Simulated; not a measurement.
Start from KNbO₃ in the cubic perovskite structure (space group Pm-3m, No. 221).

```yaml
crystal:
  lattice:
    - [3.99620, 0.00000, 0.00000]
    - [0.00000, 3.99620, 0.00000]
    - [0.00000, 0.00000, 3.99620]
  atoms:
    - { symbol: K, position: [0.00000, 0.00000, 0.00000] }
    - { symbol: Nb, position: [0.50000, 0.50000, 0.50000] }
    - { symbol: O, position: [0.00000, 0.50000, 0.50000] }
    - { symbol: O, position: [0.50000, 0.50000, 0.00000] }
    - { symbol: O, position: [0.50000, 0.00000, 0.50000] }
```

Cartesian axes are those of the cell as printed.

Computed with DFT with r2SCAN, PAW potentials and a 500 eV plane-wave cutoff, scalar-relativistic without spin-orbit coupling.

Strains are applied to the cell and any free atomic positions relax; under biaxial strain the out-of-plane vector relaxes too.

One change was made to it. Results:

The energy rises by 22 meV/atom; the band gap drops by 0.15 eV (1.95 eV → 1.80 eV); the smallest direct gap falls by 0.19 eV to 2.44 eV.

Which change produced these results?
A. strain tensor (xx, yy, zz, yz, xz, xy) = (+2.86, +1.15, −1.99, +1.13, −0.43, +0.83) %
B. biaxial strain +0.66 %, plane normal [001], relaxed out of plane
C. isotropic strain −1.17 %

A, strain tensor (xx, yy, zz, yz, xz, xy) = (+2.86, +1.15, −1.99, +1.13, −0.43, +0.83) %. For comparison, the band gap in the other runs: biaxial strain +0.66 %, plane normal [001], relaxed out of plane gives 1.91 eV; isotropic strain −1.17 % gives 2.03 eV.

Whether these cells are dynamically stable was not tested. Many cubic perovskites are stable only at high temperature; tilts and polar distortions were not tested. This is not the structure that KNbO3 has at room temperature and ambient pressure.
